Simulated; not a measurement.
Step 1 of the relaxation of F interstitial in fcc Ag, charge 0: positions (Å) and forces (eV/Å). These are PBE, PAW (plane waves to 420 eV) values and carry that method's errors. 6×6×6 shifted k-points, no spin polarisation. The relaxation began from host sites. No random moves were made, so the site's symmetry is held. Other starts of this defect can end lower.

```
33
Lattice="8.2969 0.0000 0.0000 0.0000 8.2969 0.0000 0.0000 0.0000 8.2969" Properties=species:S:1:pos:R:3:forces:R:3 pbc="T T T"
Ag     0.0000     0.0000     0.0000   -0.0497   -0.0497   -0.1316
Ag     0.0000     2.0742     2.0742   -6.1349    6.1349   -6.1349
Ag     2.0742     0.0000     2.0742    6.1349   -6.1349   -6.1349
Ag     2.0742     2.0742     0.0000    0.0497    0.0497   -0.1316
Ag     0.0000     0.0000     4.1484   -6.1349   -6.1349    6.1349
Ag     0.0000     2.0742     6.2226   -0.0497    0.0497    0.1316
Ag     2.0742     0.0000     6.2226    0.0497   -0.0497    0.1316
Ag     2.0742     2.0742     4.1484    6.1349    6.1349    6.1349
Ag     0.0000     4.1484     0.0000    0.0108   -0.0316    0.0316
Ag     0.0000     6.2226     2.0742   -0.0497   -0.1316   -0.0497
Ag     2.0742     4.1484     2.0742    0.0497    0.1316   -0.0497
Ag     2.0742     6.2226     0.0000   -0.0108    0.0316    0.0316
Ag     0.0000     4.1484     4.1484   -0.0497    0.1316    0.0497
Ag     0.0000     6.2226     6.2226    0.0108    0.0316   -0.0316
Ag     2.0742     4.1484     6.2226   -0.0108   -0.0316   -0.0316
Ag     2.0742     6.2226     4.1484    0.0497   -0.1316    0.0497
Ag     4.1484     0.0000     0.0000   -0.0316    0.0108    0.0316
Ag     4.1484     2.0742     2.0742    0.1316    0.0497   -0.0497
Ag     6.2226     0.0000     2.0742   -0.1316   -0.0497   -0.0497
Ag     6.2226     2.0742     0.0000    0.0316   -0.0108    0.0316
Ag     4.1484     0.0000     4.1484    0.1316   -0.0497    0.0497
Ag     4.1484     2.0742     6.2226   -0.0316   -0.0108   -0.0316
Ag     6.2226     0.0000     6.2226    0.0316    0.0108   -0.0316
Ag     6.2226     2.0742     4.1484   -0.1316    0.0497    0.0497
Ag     4.1484     4.1484     0.0000    0.0037    0.0037   -0.0037
Ag     4.1484     6.2226     2.0742   -0.0316    0.0316    0.0108
Ag     6.2226     4.1484     2.0742    0.0316   -0.0316    0.0108
Ag     6.2226     6.2226     0.0000   -0.0037   -0.0037   -0.0037
Ag     4.1484     4.1484     4.1484   -0.0316   -0.0316   -0.0108
Ag     4.1484     6.2226     6.2226    0.0037   -0.0037    0.0037
Ag     6.2226     4.1484     6.2226   -0.0037    0.0037    0.0037
Ag     6.2226     6.2226     4.1484    0.0316    0.0316   -0.0108
F      1.0371     1.0371     3.1113    0.0000    0.0000    0.0000
```

The cell's energy here lies 6.33 eV above the relaxed end, reached after 5 steps.
